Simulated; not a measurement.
System: interstitial H in MgF2 (Pnnm) (charge state +1). The step: several atoms move together, H the farthest; the atom moves 1.02 Å along (0.03, 0.17, 0.21) of the unit cell; the moving atom starts with neighbours F at 1.17, F at 1.18 Å and ends with F at 1.12, F at 1.23; Mg at 2.15 Å. DFT values are from the program (plane-wave PAW, 420 eV unless said) in a cell of 72 host sites, spin-restricted, static, with no finite-size correction. The charge state is imposed; whether it is stable for some Fermi level was not computed. Sites that were not tried may lie lower. For the PBE band: the saddle point's order was not checked.

| Level | Forward barrier (eV) | Cost of the band or of the saddle's single point |
|---|---|---|
| CHGNet universal potential (has no charge state), its own band | 0.25 | - |
| PBE, the Γ point alone, band relaxed | 0.22 | about 12 core-minutes (a rough figure) |
| PBE, a 2×2×2 k-point mesh shifted by half a step, same geometries | 0.22 | roughly 4 core-minutes |

The program is an electronic-structure code.
